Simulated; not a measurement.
**Point defects in KNbO3**

Consider a 15-atom supercell of KNbO₃ in the cubic perovskite structure (space group Pm-3m, No. 221) at its relaxed geometry.

```xyz
15
Lattice="3.9963 -3.9963 -3.9963 0.0000 3.9963 -3.9963 3.9963 0.0000 3.9963" Properties=species:S:1:pos:R:3 pbc="T T T"
K      0.0000     0.0000     0.0000
K      3.9963     0.0000    -3.9963
K      3.9963     0.0000     0.0000
Nb     5.9944    -1.9981    -1.9981
Nb     1.9981    -1.9981    -1.9981
Nb     1.9981     1.9981    -1.9981
O      3.9963    -1.9981    -1.9981
O      3.9963     1.9981    -1.9981
O      3.9963     1.9981     1.9981
O      1.9981     1.9981     0.0000
O      5.9944    -1.9981     0.0000
O      1.9981     1.9981    -3.9963
O      1.9981     0.0000     1.9981
O      5.9944     0.0000    -1.9981
O      1.9981     0.0000    -1.9981
```

One neutral defect a cell, atoms relaxed at fixed cell.

Computed with r2SCAN, PAW, 500 eV (spin-orbit coupling left out), earlier PAW set.

| change | pressure | largest displacement of a host atom from its site in the perfect cell |
|---|---|---|
| perfect supercell | 0.0 GPa | – |
| Zr on a Nb site | 9.1 GPa | 0.06 Å |
| Te on a O site, symmetric start | 26.1 GPa | 0.53 Å |
| K vacancy | -0.7 GPa | 0.17 Å |

The magnetic state is the one reached from the starting moments; the real material's order can differ, and small cells can't hold many antiferromagnetic ones. In so small a cell the defect repeats every few ångströms: this is an ordered compound, not a dilute defect. The mesh was chosen for an insulator and is coarse for the gapless case. Defects with a symmetric start kept the site's symmetry and may sit on a saddle; the others started slightly shaken. Starting moments died away, wholly or in part, for Zr on a Nb site and Te on a O site; another magnetic solution may exist. No Hubbard U is applied, and correlation can decide whether such a compound is a metal. Many cubic perovskites are stable only at high temperature; tilts and polar distortions were not tested. This is not the structure that KNbO3 has at room temperature and ambient pressure.
